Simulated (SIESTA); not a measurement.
## Several settings converged on V (Im-3m, 1 atom in the cell)

```
CELL_PARAMETERS angstrom
     -1.50743     1.50743     1.50743
      1.50743    -1.50743     1.50743
      1.50743     1.50743    -1.50743
ATOMIC_POSITIONS crystal
  V  0.00000 0.00000 0.00000
```

Base method: GGA PBE, numerical atomic orbitals DZP, PseudoDojo PBE standard norm-conserving potentials (rewritten from UPF to PSML) in SIESTA.

Base settings: XC.functional = GGA; XC.authors = PBE; potentials = PseudoDojo PBE standard; PAO.BasisSize = DZP; PAO.EnergyShift = 0.01 Ry; MeshCutoff = 300 Ry; kgrid.MonkhorstPack = 8 8 8; OccupationFunction = MP; OccupationMPOrder = 0; ElectronicTemperature = 1160.45 K.

**The width of Fermi-Dirac smearing**

In this ladder: kgrid.MonkhorstPack = 13 13 13; OccupationFunction = FD; OccupationMPOrder = default.

Narrow widths need finer meshes than wide ones, so the last steps can hold mesh noise.

Only the free energy is tabulated; the force on the single atom is zero by symmetry at any width.

| ElectronicTemperature | free energy less the last step's (meV/atom) |
|---|---|
| 11604.5 K | -2232.63 |
| 5802.26 K | -589.39 |
| 3481.36 K | -226.61 |
| 2320.9 K | -105.04 |
| 1160.45 K | -23.28 |
| 580.23 K | 0.00 |

Widest ElectronicTemperature that holds the free energy within 5 meV/atom: not settled: the last two steps still differ by 23 meV/atom, over half the tolerance, so the ladder does not show it.

**The width of Methfessel-Paxton smearing**

In this ladder: kgrid.MonkhorstPack = 13 13 13; OccupationMPOrder = 1.

Narrow widths need finer meshes than wide ones, so the last steps can hold mesh noise.

Only the free energy is tabulated, as above.

| ElectronicTemperature | free energy less the last step's (meV/atom) |
|---|---|
| 11604.5 K | -28.99 |
| 5802.26 K | -8.55 |
| 3481.36 K | -2.14 |
| 2320.9 K | -0.40 |
| 1160.45 K | -0.07 |
| 580.23 K | 0.00 |

Widest ElectronicTemperature that holds the free energy within 2 meV/atom of the last step, with all finer ones: 2320.9 K; the step before is off by 2.1 meV/atom.

On the base run: the starting cell has typed, rounded lattice constants, without a prior relaxation at this level. Its lattice was rescaled by up to half a per cent. Spin polarisation is off. Values carry the incompleteness of an atom-centred basis. In the base run, with a pressure of about -8 GPa the cell is away from its equilibrium volume at this level.

Left out of this page: 4 runs of the series outside the window shown, repeating another row's setting, or not comparable.
